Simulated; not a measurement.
Pressure series in ZnGeP2

Consider ZnGeP2 in the chalcopyrite structure (space group I-42d, No. 122; a = 5.500 Å, c = 10.845 Å).

Cell and atoms are relaxed at each pressure.

The values are results of PBE/PAW, no spin-orbit coupling, not measurements.

Notes on the quantities. band gap: an upper bound: an edge found on the path is not a true extremum; the base alone; enthalpy: H = E + PV relative to the base's energy.

```json
[
 {"change": "base", "band gap": "1.14 eV", "shortest interatomic distance": "2.360 Å", "enthalpy": "–"},
 {"change": "pressure −2 GPa", "band gap": "0.98 eV", "shortest interatomic distance": "2.380 Å", "enthalpy": "-0.26 eV/atom"},
 {"change": "pressure −1 GPa", "band gap": "1.08 eV", "shortest interatomic distance": "2.370 Å", "enthalpy": "-0.13 eV/atom"},
 {"change": "pressure 2.1 GPa", "band gap": "1.19 eV", "shortest interatomic distance": "2.341 Å", "enthalpy": "+0.27 eV/atom"},
 {"change": "pressure 4.5 GPa", "band gap": "1.16 eV", "shortest interatomic distance": "2.322 Å", "enthalpy": "+0.56 eV/atom"},
 {"change": "pressure 9 GPa", "band gap": "1.09 eV", "shortest interatomic distance": "2.292 Å", "enthalpy": "+1.09 eV/atom"},
 {"change": "pressure 15 GPa", "band gap": "1.00 eV", "shortest interatomic distance": "2.258 Å", "enthalpy": "+1.77 eV/atom"},
 {"change": "pressure 22.5 GPa", "band gap": "0.89 eV", "shortest interatomic distance": "2.218 Å", "enthalpy": "+2.58 eV/atom"},
 {"change": "pressure 30 GPa", "band gap": "0.79 eV", "shortest interatomic distance": "2.185 Å", "enthalpy": "+3.36 eV/atom"}
]
```

Load acts through the strain it causes; cell and atoms are relaxed under it. Stability against distortions was not tested. No other phases were tried under pressure.
